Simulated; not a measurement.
The reference is ZnF$_{2}$ in the rutile structure (space group P4_2/mnm, No. 136; a = 4.8011 Å, c = 3.1749 Å). Axes: x, y, z lie along a, b, c of the conventional cell.

The values are results of an electronic-structure code, PBE, PAW, cutoff 420 eV, no spin-orbit coupling, not measurements.

One thing is altered: uniaxial strain ε_xx = +3.00 %, all other strain components held at zero, atoms relaxed at fixed cell.

### Question
Predict the stress tensor and what it implies for the stiffness.

### Answer
Stress of the strained cell less that of the base (GPa, compression positive):
```
  -3.03    0.00    0.00
   0.00   -2.01    0.00
   0.00    0.00   -2.25
```

Then −Δσ_ii/ε with ε = 0.0300 gives secant stiffness values (nonlinear terms included at this strain): C11 ≈ 101 GPa, C12 ≈ 67 GPa and C13 ≈ 75 GPa.

No phonon test of stability was made.
